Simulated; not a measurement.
The parent structure is AlCr2 (space group I4/mmm, No. 139; a = 2.9224 Å, c = 8.5777 Å; not spin-polarised; a cell from a computed database, its experimental status unchecked; relaxed with 0.1 eV smearing). Axes: x, y, z lie along a, b, c of the conventional cell.

Method: PBEsol, without spin-orbit coupling.

Now apply this change: the cell is stretched by 2.29 % along y with no lateral relaxation, atoms relaxed at fixed cell.

Stress of the strained cell less that of the base (GPa, compression positive):
```
   -2.8     0.0     0.0
    0.0    -7.7     0.0
    0.0     0.0    -2.8
```

Problem. Which secant stiffness values (nonlinear terms included at this strain) does this give?

Solution. −Δσ_ii/ε with ε = 0.0229: C22 ≈ 334 GPa, C12 ≈ 121 GPa and C23 ≈ 122 GPa.

As a check, the harmonic strain energy −½ V₀ Δσ:ε is 6.7 meV/atom; the computed energy rise is 6.9 meV/atom.

Whether these cells are dynamically stable was not tested. All final runs are without spin polarisation.
